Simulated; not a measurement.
System: Ti-vacancy pair (Ti on one host Cu site, one Cu site vacant) in fcc Cu (neutral cell). Level of theory: PBE, PAW (plane waves to 420 eV).

Cell of 32 host sites held at the relaxed PBE lattice; a 2×2×2 k-point mesh shifted by half a step; Fermi-Dirac width 0.10 eV, spin-restricted; finite-size errors left in. Energies are static. Forms of the defect that were not tried may lie lower. The start lies 0.070 eV above the lowest site run (PBE).

Barriers: single points on a 4×4×4 k-point mesh shifted by half a step at the bands' geometries (they differ from the bands' own by up to 0.24 eV, and are uncertain by about as much).

The step: one Cu atom jumps into the vacancy from a nearby Cu site (Ti-vacancy distance between ideal sites 2.57 → 4.45 Å). Atoms about the jump, Cartesian Å from the middle of the jump, before and after:

```
atom     x0     y0     z0     x1     y1     z1
----  -----  -----  -----  -----  -----  -----
Cu1   -0.88   0.87  -0.01   0.88  -0.87   0.01
Cu2   -0.88  -0.91   1.78  -0.91  -0.89   1.79
Cu3   -0.95  -0.89  -1.82  -0.93  -0.88  -1.80
Cu4    0.91   0.85  -1.79   0.89   0.90  -1.81
Cu5    0.91   0.88   1.78   0.90   0.90   1.80
Cu6   -2.72  -0.90   0.00  -2.70  -0.89   0.00
Cu7    0.91   2.71   0.01   0.89   2.68   0.01
Cu8   -0.95  -2.73   0.02  -0.93  -2.73   0.02
Cu9    2.71   0.87  -0.01   2.73   0.90   0.00
Cu10  -2.72   0.90   1.80  -2.70   0.90   1.79
Cu11  -2.72   0.93  -1.82  -2.71   0.90  -1.81
Cu12  -0.89   2.71  -1.81  -0.92   2.68  -1.79
Ti13   0.91  -2.63  -1.73   0.89  -2.73  -1.80
Cu14  -0.89   2.71   1.80  -0.91   2.70   1.79
Cu15   0.91  -2.69   1.75   0.90  -2.73   1.80
Cu16   2.71  -0.91   1.78   2.72  -0.90   1.80
Cu17   2.78  -0.89  -1.82   2.74  -0.89  -1.81
```

Problem. Give the saddle-point geometry and the barrier.

Solution. 
```tsv
atom	x	y	z
Cu1	-0.09	0.02	-0.02
Cu2	-0.94	-0.96	1.96
Cu3	-1.00	-0.92	-1.99
Cu4	0.96	0.91	-1.95
Cu5	0.95	0.93	1.93
Cu6	-2.64	-0.86	0.00
Cu7	0.87	2.64	0.01
Cu8	-0.95	-2.67	0.04
Cu9	2.65	0.85	-0.01
Cu10	-2.69	0.90	1.77
Cu11	-2.70	0.92	-1.78
Cu12	-0.89	2.68	-1.76
Ti13	0.90	-2.62	-1.69
Cu14	-0.89	2.69	1.77
Cu15	0.91	-2.70	1.73
Cu16	2.71	-0.91	1.75
Cu17	2.78	-0.88	-1.79
```
It lies 0.65 eV above the start and 0.72 eV above the end. The program found a first-order saddle point.
